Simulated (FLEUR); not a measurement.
## Convergence tests of the k-point mesh on hcp Lu (one atom displaced: P-3m1, 2 atoms in the cell)

```
CELL_PARAMETERS angstrom
      1.74125    -3.01593     0.00000
      1.74125     3.01593     0.00000
      0.00000     0.00000     5.52225
ATOMIC_POSITIONS crystal
  Lu 0.33333 0.66667 0.25905
  Lu 0.66667 0.33333 0.75000
```

Base method: PBE, all-electron FLAPW (FLEUR), scalar-relativistic valence run with FLEUR.

Base settings: Kmax = 4.5 1/bohr; GmaxXC = 22.5 1/bohr; xcFunctional = pbe; jspins = 1; l_soc = F; mode = hist; fermiSmearingEnergy = 0.00367493 Htr; mesh (inpgen div1-3) = 5 5 3; inpgen gamma flag = false; Gmax = 22.5 1/bohr.

Core times come from one kind of shared machine, to one figure; runs under 30 s give none.

**The k-point mesh**

Moved along: kpt_gamma (false at 5 5 3, true at all other steps).

The second cell is the first with its lattice scaled by 0.98.

Only quantities that move along the ladder and can be compared are tabulated.

| kpt_div | free energy less the last step's (meV/atom) | energy of the compressed cell less the first (meV/atom) | largest difference of a force vector from the last step's (eV/Å) | core time / last (rough) |
|---|---|---|---|---|
| 2 2 1 | -539.43 | -93.15 | 0.054 | 1.0 |
| 3 3 2 | 69.21 | 10.89 | 0.042 | 1 |
| 4 4 3 | 10.50 | 26.63 | 0.002 | 0.8 |
| 5 5 3 | 17.21 | 22.96 | 0.008 | 1 |
| 6 6 3 | 0.00 | 16.61 | 0.000 | 1 |

The core times of this ladder do not follow the size of the mesh, so they do not show what a finer mesh costs.

Coarsest kpt_div that holds the free energy within 5 meV/atom: not settled: the last two steps still differ by 17 meV/atom, over half the tolerance, so the ladder does not show it.

Coarsest kpt_div that holds the energy of the compressed cell less the first within 2 meV/atom: not settled: the last two steps still differ by 6.3 meV/atom, over half the tolerance, so the ladder does not show it.

Coarsest kpt_div that holds the forces within 0.02 eV/Å of the last step, with all finer ones: 4 4 3; the step before is off by 0.042 eV/Å.

**The k-point mesh at a smearing width of 0.02 eV**

In this ladder: fermiSmearingEnergy = 0.00073499 Htr; kpt_gamma = true.

Only quantities that move along the ladder and can be compared are tabulated.

| kpt_div | free energy less the last step's (meV/atom) | largest difference of a force vector from the last step's (eV/Å) | core time / last (rough) |
|---|---|---|---|
| 4 4 2 | 11.05 | 0.113 | 0.3 |
| 6 6 3 | -1.11 | 0.022 | 0.4 |
| 8 8 5 | 5.51 | 0.021 | 0.7 |
| 10 10 6 | 0.00 | 0.000 | 1 |

Coarsest kpt_div that holds the forces within 0.01 eV/Å: not settled: the last two steps still differ by 0.021 eV/Å, over half the tolerance, so the ladder does not show it.

Coarsest kpt_div that holds the free energy within 5 meV/atom: not settled: the last two steps still differ by 5.5 meV/atom, over half the tolerance, so the ladder does not show it.

On the base run: the starting cell has typed, rounded lattice constants, without a prior relaxation at this level. Its lattice was rescaled by up to half a per cent. One atom was moved a little off its site on purpose. Values depend on the basis (sphere radii, cutoffs, local orbitals), which need not be converged.
